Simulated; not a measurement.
# V under a change: V → Sc

The reference is V in the bcc (W type) structure (space group Im-3m, No. 229; a = 2.959 Å).

Perturbation: every V is replaced by Sc; the structure is relaxed again.

Computed with PBEsol (plane waves to 420 eV, PAW, no spin-orbit coupling). Γ-centred 18×18×18 mesh, Fermi–Dirac width 0.05 eV, for the changed cell.

The density drops by 3.40 g/cm³ (6.53 g/cm³ → 3.13 g/cm³) and the lattice parameter a grows by 0.669 Å to 3.628 Å. The space group is still Im-3m (No. 229) and the shortest interatomic distance grows by 0.5793 Å, from 2.562 Å to 3.142 Å. The band gap is still zero.

Final structure:

```
CELL_PARAMETERS angstrom
     -1.81381     1.81381     1.81381
      1.81381    -1.81381     1.81381
      1.81381     1.81381    -1.81381
ATOMIC_POSITIONS crystal
  Sc 0.00000 0.00000 0.00000
```

No phonon test of stability was made. Sc is hcp at ambient conditions; bcc is its high-temperature phase, relaxed here as a static lattice. Seeded moments were not kept for the base. The final runs are not spin-polarised. Sc has a higher density of states at the Fermi level than V (2.56 against 1.75 states/eV per atom).

The program is a quantum-chemistry and plane-wave code.
